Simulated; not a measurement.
composition Si15B, cell Si60B4, first heated far above this temperature, then brought to it, at a temperature that wasn't checked against the liquidus, so perhaps supercooled [in the run: it was liquid; mean temperature 1459 K (target 1500 K)]; MD at a mean temperature of 1459 K and a mean pressure of -0.4 GPa, 7.4 ps sampled (in preparation the cell's shape was held), k-points: one point, (1/4, 1/4, 1/4), no spin polarisation or spin-orbit coupling.

Prepared at the same level. The solute's share, one atom in sixteen, is far above doping levels in devices. Atoms moved only 3.1 Å² (mean square) in the hot stage, so mixing may be incomplete. On the run's last frame a denser k-mesh moved the forces by 0.110 eV/Å rms, the static pressure by 0.02 GPa and the free energy by 10 meV/atom, which is about how far such values are converged. Warnings of the run: stress scf threshold loose, symmetry auto disabled.

Estimate the first peak of g(B-Si); first peak of g(B-B) that PBE returns for this input.


The first peak of g(B-Si) is 2.03 Å, height 3.6 and the first peak of g(B-B) is 1.65 Å, height 14.2. The B-B peak rests on about one bonded pair at a time among the cell's four B atoms, so its height is poorly averaged and says little about how strongly B atoms pair in a larger melt.
